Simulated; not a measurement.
```
CELL_PARAMETERS angstrom
      6.73338     0.00000     0.00000
      0.00000     6.38198     0.00000
      0.00000     0.00000    28.26328
ATOMIC_POSITIONS crystal
  Al 0.99513 0.99196 0.00402
  P  0.99693 0.36106 0.00290
  Al 0.67153 0.49196 0.00402
  P  0.66973 0.86106 0.00290
  Al 0.50447 0.98452 0.07117
  P  0.49569 0.35959 0.07051
  Al 0.16220 0.48452 0.07117
  P  0.17098 0.85959 0.07051
  Al 0.00173 0.98497 0.13947
  P  0.99822 0.35984 0.14007
  Al 0.66493 0.48497 0.13947
  P  0.66845 0.85984 0.14007
  Al 0.50117 0.98522 0.20852
  P  0.49874 0.36009 0.20852
  Al 0.16550 0.48522 0.20852
  P  0.16792 0.86009 0.20852
  Al 0.00173 0.98497 0.27758
  P  0.99822 0.35984 0.27697
  Al 0.66493 0.48497 0.27758
  P  0.66845 0.85984 0.27697
  Al 0.50447 0.98452 0.34587
  P  0.49569 0.35959 0.34654
  Al 0.16220 0.48452 0.34587
  P  0.17098 0.85959 0.34654
  Al 0.99513 0.99196 0.41303
  P  0.99693 0.36106 0.41415
  Al 0.67153 0.49196 0.41303
  P  0.66973 0.86106 0.41415
  Mg 0.49996 0.00465 0.48530
  S  0.51787 0.39230 0.48471
  Mg 0.16670 0.50465 0.48530
  S  0.14879 0.89230 0.48471
  Mg 0.99451 0.01211 0.55976
  S  0.01671 0.39529 0.56078
  Mg 0.67216 0.51211 0.55976
  S  0.64996 0.89529 0.56078
  Mg 0.49716 0.01266 0.63470
  S  0.51465 0.39658 0.63399
  Mg 0.16951 0.51266 0.63470
  S  0.15202 0.89658 0.63399
  Mg 0.99838 0.01172 0.70852
  S  0.01357 0.39593 0.70852
  Mg 0.66829 0.51172 0.70852
  S  0.65310 0.89593 0.70852
  Mg 0.49716 0.01266 0.78235
  S  0.51465 0.39658 0.78306
  Mg 0.16951 0.51266 0.78235
  S  0.15202 0.89658 0.78306
  Mg 0.99451 0.01211 0.85729
  S  0.01671 0.39529 0.85626
  Mg 0.67216 0.51211 0.85729
  S  0.64996 0.89529 0.85626
  Mg 0.49996 0.00465 0.93175
  S  0.51787 0.39230 0.93233
  Mg 0.16670 0.50465 0.93175
  S  0.14879 0.89230 0.93233
```

Methods: PBE (plane waves to 420 eV, PAW); HSE06 (plane waves to 420 eV, PAW). Geometries and values that name no level are of the first. Spin–orbit coupling is left out; PBE gaps are too small against experiment. Its k-point mesh 4×4×1, Fermi–Dirac width 0.01 eV. HSE06 ran on meshes of its own (3×3×5); its edges and gaps are taken over the mesh and over extra points off it, mostly where PBE has its edges.

This cell holds two materials in layers. Name them, and give its gap and band alignment.

A (11-20) superlattice of 7 layers of AlP and 7 of MgS (both in the wurtzite type), in-plane lattice that of AlP; the cell holds Al14P14Mg14S14 (AlP and MgS held in this type, which need not be the stable form). Offsets are the edge of MgS less that of AlP.
* **strain of bulk MgS held on this lattice, in plane and along the normal**: -4.12 and -1.71 %, then +3.40 %
* **PBE gap of the superlattice over the mesh and listed points off it**: 2.23 eV
* **valence offset, MgS less AlP (PBE)**: -1.59 eV
* **valence offset, MgS less AlP (HSE06 edges on the PBE line-up)**: -1.85 eV
